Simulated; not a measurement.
We consider spinel CdAl2O4, described by PBE-D4 (PAW).

Run with plane-wave cutoff 500 eV, 8×8×8 k mesh, Fermi–Dirac smearing 0.05 eV, scalar-relativistic PAW data made under PBE.

Cell (relaxed at this level):

```yaml
crystal:
  lattice:
    - [0.00000, 4.20254, 4.20254]
    - [4.20254, 0.00000, 4.20254]
    - [4.20254, 4.20254, 0.00000]
  atoms:
    - { symbol: Al, position: [0.62500, 0.12500, 0.62500] }
    - { symbol: Al, position: [0.12500, 0.62500, 0.62500] }
    - { symbol: Al, position: [0.62500, 0.62500, 0.12500] }
    - { symbol: Al, position: [0.62500, 0.62500, 0.62500] }
    - { symbol: Cd, position: [0.00000, 0.00000, 0.00000] }
    - { symbol: Cd, position: [0.25000, 0.25000, 0.25000] }
    - { symbol: O, position: [0.39503, 0.81492, 0.39503] }
    - { symbol: O, position: [0.43508, 0.85497, 0.85497] }
    - { symbol: O, position: [0.39503, 0.39503, 0.81492] }
    - { symbol: O, position: [0.85497, 0.43508, 0.85497] }
    - { symbol: O, position: [0.39503, 0.39503, 0.39503] }
    - { symbol: O, position: [0.85497, 0.85497, 0.85497] }
    - { symbol: O, position: [0.81492, 0.39503, 0.39503] }
    - { symbol: O, position: [0.85497, 0.85497, 0.43508] }
```

### Question
Estimate the band gap that the calculation returns.

### Answer

- band gap: 2.81 eV (on the SCF k mesh)

Spin–orbit coupling is not included.

Computed values are for the static lattice.
